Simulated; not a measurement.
Base system: CuI in the zinc blende structure (space group F-43m, No. 216).

```
CELL_PARAMETERS angstrom
      0.00000     3.03967     3.03967
      3.03967     0.00000     3.03967
      3.03967     3.03967     0.00000
ATOMIC_POSITIONS crystal
  I  0.75000 0.75000 0.75000
  Cu 0.00000 0.00000 0.00000
```

Cartesian axes are those of the cell as printed.

Computed with PBE (PAW; 420 eV plane waves; without spin-orbit coupling).

Before the change:

- Pressure = -0.01 GPa

It is then changed as follows: biaxial strain +4.03 %, plane normal [110], relaxed out of plane (Cartesian); in-plane vectors clamped, the third vector and the atoms free.

Q: What does the calculation give for the pressure after the change?

A: The pressure (mean of the normal stresses, compression positive) falls by 1.68 GPa, from -0.01 GPa to -1.69 GPa.

Q: What does the calculation give for the ratio −ε⊥/ε∥ after the change?

A: The ratio −ε⊥/ε∥ is 0.74.

A biaxial case was relaxed in a doubled cell and then solved in the primitive one. No phonon test of stability was made. All final runs are without spin polarisation.
